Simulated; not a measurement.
Run on Rb2ZnF4 (I4/mmm, lowered to I4mm by the moved atom; 7 atoms in the cell): relaxation of the atoms.

Computed with LDA (PW92), default PAW files made with PBE (plane waves).

The change in words: one atom moved by 0.15 angstrom; relax: default → atoms; relax.f_tol: default → 0.2 eV/Å. Reference geometry:
```
CELL_PARAMETERS angstrom
     -2.06759     2.06759     6.86179
      2.06759    -2.06759     6.86179
      2.06759     2.06759    -6.86179
ATOMIC_POSITIONS crystal
  Rb 0.35299 0.35299 0.00000
  Rb 0.64701 0.64701 0.00000
  Zn 0.00000 0.00000 0.00000
  F  0.14774 0.14774 0.00000
  F  0.85226 0.85226 0.00000
  F  0.50000 0.00000 0.50000
  F  0.00000 0.50000 0.50000
```

Reference input (self-consistent single point, DFT, LDA (PW92), plane waves, default PAW files made with PBE): basis.ecutwfc = 420 eV; kpoints.mp_grid.grid = 8 8 8; hamiltonian.xc = lda; hamiltonian.pseudopotentials = {kind: paw} (the program's default PAW files); scf.occupations.method = fixed. This run's input differs from it in these lines:

```diff
@@ -7,3 +7,3 @@
   atoms:
-    - { symbol: Rb, position_ang: [-0.00000000, 0.00000000, 4.84428933] }
+    - { symbol: Rb, position_ang: [0.00000000, -0.00000000, 4.99428814] }
     - { symbol: Rb, position_ang: [-0.00000000, 0.00000000, 8.87929867] }
@@ -23,2 +23,4 @@
   occupations: { method: fixed }
+relax:
+  f_tol: 0.2
 output:
```

Output, abridged:

```
   [... SCF lines of the steps left out ...]
relax step   1: F+E_penalty+E_count = -12770.06346873 eV  Δ(F+E_penalty+E_count) = +0.000e0 eV  max|allowed force component| = 3.930e-1 eV/Å  Δτ_max = 0.0000 Å  (6 SCF iters, dr2 threshold 1.00e-4 eV, accepted)
relax step   2: F+E_penalty+E_count = -12770.06016501 eV  Δ(F+E_penalty+E_count) = +3.304e-3 eV  max|allowed force component| = 3.772e-1 eV/Å  Δτ_max = 0.1838 Å  (9 SCF iters, rejected (line search))
relax step   3: F+E_penalty+E_count = -12770.08682131 eV  Δ(F+E_penalty+E_count) = -2.335e-2 eV  max|allowed force component| = 1.831e-1 eV/Å  Δτ_max = 0.0863 Å  (9 SCF iters, accepted)
the relaxation is at rest under the 8 symmetry operations that the run kept from its start: a minimum is not shown …
Free energy (F): -12770.086821 eV
Internal energy: -12770.086821 eV  (E = F + TS)
E sigma→0 (E₀):  -12770.086821 eV
Fermi energy:    3.170093 eV
--- Forces (eV/Å), atoms counted from 1 ---
  atom   1  Rb    -0.00000000    -0.00000000     0.03881870
  atom   2  Rb     0.00000000    -0.00000000    -0.04161410
  atom   3  Zn    -0.00000000    -0.00000000    -0.02092115
  atom   4  F      0.00000000     0.00000000    -0.18308887
  atom   5  F     -0.00000000    -0.00000000     0.17051781
  atom   6  F      0.00000000    -0.00000000     0.01811610
   [... lines left out ...]
    - { symbol: Zn, position: [0.001711352103395425, 0.001711352103395425, 1.1643573410789305e-35] }
    - { symbol: F, position: [0.14802411443417807, 0.14802411443417807, 4.657429364315723e-35] }
    - { symbol: F, position: [0.85532450115932, 0.85532450115932, -4.657429364315722e-35] }
    - { symbol: F, position: [0.5013113960664773, 0.0013113960664773207, 0.5] }
    - { symbol: F, position: [0.0013113960664773207, 0.5013113960664773, 0.5] }
```

The run met its loose force threshold of 0.2 eV/Å. Forces of up to 0.183 eV/Å remain, so the atoms are only partly relaxed, and the values below belong to that geometry.

Summary of the result:
- Free energy E − TS (on the zero of these files): -12770.0868 eV
- Top of the valence band (on the code's own zero): 3.17 eV
- Gap on the k-point mesh: 4.21 eV
- Pressure: -3.86 GPa
- Largest force (vector length): 0.183 eV/Å
- Relaxation steps: 3

The starting cell comes from a database of computed structures (which also holds hypothetical and non-ambient phases and stackings), without a prior relaxation at this level. Its lattice was rescaled by up to half a per cent. For this run, on top of that: one atom moved by 0.15 angstrom. The relaxation keeps the symmetry of its start, so its end need not be a minimum. The program's pressure includes its estimate of the finite-basis (Pulay) stress. Without the estimate this run gives -4.47 GPa.

Cost on one core of a shared machine: roughly 60 s.

Keys are those of the program.
